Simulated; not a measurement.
Input:

```xyz
6
Lattice="1.5970 -6.9572 0.0000 1.5970 6.9572 0.0000 0.0000 0.0000 2.9732" Properties=species:S:1:pos:R:3 pbc="T T T"
Al     1.5970    -2.7813     0.7433
Al     1.5970     2.7813     2.2299
B      1.5970    -0.4841     0.7433
B      1.5970     0.4841     2.2299
W      1.5970     5.7013     2.2299
W      1.5970    -5.7013     0.7433
```

No spin polarisation.

Calculations: DFT with PBEsol, PAW potentials and a 420 eV plane-wave cutoff, no spin-orbit coupling. k-mesh 15×15×15 (Γ-centred); smearing 0.05 eV (Fermi–Dirac).

Problem. What pressure (mean of the normal stresses, compression positive) does the calculation give?

Solution. 11.8 GPa.

Problem. What band gap does the calculation give?

Solution. Zero.

The cells carry an imposed strain or load. Whether these cells are dynamically stable was not tested. All final runs are without spin polarisation. The cell was made from AlWB (space group Cmcm, No. 63) by this change: uniaxial strain ε_zz = −4.11 %.
